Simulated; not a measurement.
NH3 on the 1x1 (111) surface of fcc Cu, one in a 2x2 cell, started at the site 'top Cu'

The numbers are results of r2SCAN, at the PBE geometry (plane waves to 500 eV, PAW), not measurements.

Slab: 20 atoms, 6.2 Å thick at the start under the adsorbate (thin: gaps and levels are the slab's own); k 6x6x1, smearing 0.1 eV, dipole-corrected; single point; on the structure that PBE left under its start's symmetry; no spin, no spin-orbit, no U, no dispersion correction. At the end it is bonded to Cu. In PBE it is, or lies within 0.03 eV of, the lowest of the starts that converged; the order may differ at this level.

```
Property                                                                                                                  Result
--------------------------------------------------------------------------------------  ----------------------------------------
adsorption energy against NH3(g) at the same level                                                                      -0.41 eV
work function of the top face                                                                                            2.21 eV
change of the work function                                                                                             -2.59 eV
change of the step from the bottom to the top vacuum level, against the clean slab                                      -2.57 eV
height of the binding atom over the mean of the host atoms within 0.3 Å of the top one                                4.379 bohr
nearest host atoms of the binding atom                                                  Cu at 2.16 Å, Cu at 3.49 Å, Cu at 3.49 Å
cost                                                                                               around 3 core-minutes (rough)
```

A negative adsorption energy means that the adsorbate is more stable on the surface than in its reference.
